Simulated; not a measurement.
Band offset of AlN/ZnO (10-10) on AlN by the potential line-up, from a (10-10) superlattice of 7 layers of AlN and 3 of ZnO (both in the wurtzite type), in-plane lattice that of AlN; the cell holds Al14N14Zn6O6. Offsets are the edge of ZnO less that of AlN.

Values marked by level come from PBE (plane waves to 420 eV, PAW); r2SCAN (plane waves to 500 eV, PAW); HSE06 (plane waves to 420 eV, PAW). Geometries and values that name no level are of the first. Spin–orbit coupling is left out; PBE gaps are too small against experiment. Its k-point mesh 8×5×1, Fermi–Dirac width 0.01 eV. HSE06 ran on meshes of its own (6×4×4); its edges and gaps are taken over the mesh and over extra points off it, mostly where PBE has its edges.

```tsv
quantity (eV)	AlN	ZnO
valence edge over the bulk's mean potential (HSE06)	2.729	2.380
conduction edge over the same (HSE06)	8.110	4.811
```

In the superlattice the mean electrostatic potential energy in ZnO lies -0.073 eV against that in AlN (PBE).

Problem. Work out the offsets and the type of alignment.

Solution. Valence: 2.380 − (2.729) + (-0.073) = -0.42 eV. Conduction: 4.811 − (8.110) + (-0.073) = -3.37 eV. The junction is type II (staggered).
